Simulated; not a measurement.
A run: Nb with a change (biaxial strain −3.00 %, plane normal [001], relaxed out of plane); PBE (PAW; 420 eV plane waves; scalar-relativistic without spin-orbit coupling).

Input:

Input:
```yaml
crystal:
  lattice:
    - [3.2121285823, 0, 0]
    - [0, 3.2121285823, 0]
    - [1.6060642911, -1.6060642911, 1.6805724284]
  atoms:
    - { symbol: Nb, position: [0, 0, 0] }
basis: { ecutwfc: 420, ecutrho_ratio: 4, xc_grid: 2, fft_grid_basis: typed }
kpoints: { mp_grid: { grid: [28, 28, 28] } }
hamiltonian:
  xc: pbe
  dispersion: none
  pseudopotentials: { kind: paw }
scf: { occupations: { method: fermi_dirac, width: 0.1 } }
relax: { f_tol: 0.005, max_steps: 50, cell: { stress_tol: 0.01, fix: [a, b, gamma] } }
output: { forces: true, stress: true }
checkpoint: { write: state.ck, write_every: 1000 }
```

Output (explanatory and most iteration lines left out):

```
Relaxation: its limit of steps is 50 (relax.max_steps)
Pseudopotential: Nb, paw, valence charge 13
Crystal: 1 atoms, lattice volume = 17.340 Å³
Basis set: ecut = 420 eV, 337 PW (Γ), exchange–correlation on 48×48×40 points (8 copies of the dense FFT grid, shifted against one another)
Bands: 11, of which v1, the nominal top of the filled ones, is band 7 counted from 1 (6 counted from 0)
Symmetry: 16 space group operations
Space group: I4/mmm (ITA 139), of the structure as read, at distance tolerance 2.6e-5 Å
k-points: 1639 of 21952
Functional: x = pbe(κ = 0.804, μ = 0.2195149727645171), c = pbe(β = 0.06672455060314922)
SCF iter   1: F=—  HF=-4552.278169 eV  |F-HF|=—  |Δ(HF+E_count)|=         —  Δρ=3.64e-3  dr2=1.52e-3  ethr=1.77e-3  ⟨swp⟩=5.0  Hψ=105001  notcnv=0
SCF iter   2: F=—  HF=-4552.277929 eV  |F-HF|=—  |Δ(HF+E_count)|=   2.40e-4  Δρ=1.50e-3  dr2=1.74e-4  ethr=1.17e-5  ⟨swp⟩=2.2  Hψ=37718  notcnv=0
SCF 1 converged in 6 iterations: F = -4552.277941 eV  dr2 = 1.92e-11
relax step   1: F+E_penalty+E_count = -4552.27794098 eV  Δ(F+E_penalty+E_count) = +0.000e0 eV  max|allowed force component| = 0.000e0 eV/Å  Δτ_max = 0.0000 Å  P = +8.613 GPa  Ω = 17.340 Å³  fix = [a, b, gamma]  reactions: a +10.639, b +10.639 GPa  (6 SCF iters, dr2 threshold 1.00e-7 eV, accepted)
[... steps on the carried basis left out ...]
relax step   5: F+E_penalty+E_count = -4552.28214318 eV  Δ(F+E_penalty+E_count) = -2.690e-7 eV  max|allowed force component| = 0.000e0 eV/Å  Δτ_max = 0.0000 Å  P = +5.390 GPa  Ω = 17.644 Å³  energy of the carried Pulay correction = -6.066e-5 eV  fix = [a, b, gamma]  reactions: a +8.085, b +8.085 GPa  (3 SCF iters, dr2 threshold 6.25e-10 eV, accepted)
Crystal: 1 atoms, lattice volume = 17.644 Å³
SCF iter   1: F=—  HF=-4552.282205 eV  |F-HF|=—  |Δ(HF+E_count)|=         —  Δρ=4.95e-5  dr2=3.39e-8  ethr=2.24e-8  ⟨swp⟩=3.1  Hψ=158240  notcnv=0
SCF iter   2: F=—  HF=-4552.282205 eV  |F-HF|=—  |Δ(HF+E_count)|=   6.74e-8  Δρ=2.44e-5  dr2=7.26e-9  ethr=2.60e-10  ⟨swp⟩=2.0  Hψ=26936  notcnv=0
SCF 6 converged in 5 iterations: F = -4552.282205 eV  dr2 = 1.92e-13
SCF converged after 5 iterations
Free energy (F): -4552.282205 eV
Internal energy: -4552.235311 eV  (E = F + TS)
E sigma→0 (E₀):  -4552.258758 eV
Entropy (-TS):   -0.046894 eV (-46.894 meV/atom)
Fermi energy:    18.243892 eV
--- Forces (eV/Å), atoms counted from 1 ---
  atom   1  Nb    -0.00000000     0.00000000    -0.00000000
--- Stress (GPa, compression-positive) ---
        8.084525      -0.000000       0.000000
       -0.000000       8.084525      -0.000000
        0.000000      -0.000000       0.001488
  P = ⅓ Tr σ = 5.3902 GPa (53.902 kbar)
--- Relaxed structure (5 steps of the walk, 4 accepted, 1 SCFs on fresh bases) ---
  cell:  # Å, volume = 17.6443 Å³
    - [3.2121285823, 3.5541149997715173e-22, 4.7783315106270785e-11]
    - [3.5541154656787987e-22, 3.2121285823, -4.778331823823043e-11]
    - [1.6060642911245608, -1.6060642911245608, 1.710089722551944]
  atoms:
    - { symbol: Nb, position: [0.0, 0.0, 0.0] }
```

Stability against distortions was not tested. All final runs are without spin polarisation. The cell was made from Nb in the bcc (W type) structure (space group Im-3m, No. 229) by this change: biaxial strain −3.00 %, plane normal [001], relaxed out of plane.
